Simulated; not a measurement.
free sheet of monolayer 1H WSe2: W20Se40, 3 atomic planes, area 191 Å², cell height 16.4 Å with vacuum; both faces free, started from the relaxed sheet, in-plane cell fixed at 1.000 times the relaxed lattice. Level of theory: PBE, large-core Se (plane waves, PAW). Mean temperature 1487 K, 11.0 ps sampled after 5.7 ps of Langevin dynamics; k-points: Γ only; no spin polarisation or spin-orbit coupling.

A denser in-plane k-mesh moves the forces of one frame by 0.03 eV/Å rms. Bonds are counted up to Se-W 2.93 Å; heights count from the centre of mass. The in-plane rms motion is per direction, not the total over both. Ripples longer than this small cell are left out, so a larger free sheet would move more along the normal.

```
plane (from the bottom)  atoms  start height (Å)  mean height (Å)  spread of site heights (Å)  rms motion, normal (Å)  rms motion, in plane (Å)  in-plane shift from the start (Å)  coordination
-----------------------  -----  ----------------  ---------------  --------------------------  ----------------------  ------------------------  ---------------------------------  ------------
1                         Se20             -1.68            -1.70                        0.00                    0.16                      0.15                               0.01           3.0
2                          W20              0.00             0.00                        0.00              (withheld)                (withheld)                               0.00           6.0
3                         Se20              1.68             1.70                        0.01                    0.16                      0.15                               0.01           3.0
```

Problem. Some entries are withheld; supply them.

Solution. 
- 2, rms motion, normal (Å): 0.15
- 2, rms motion, in plane (Å): 0.12
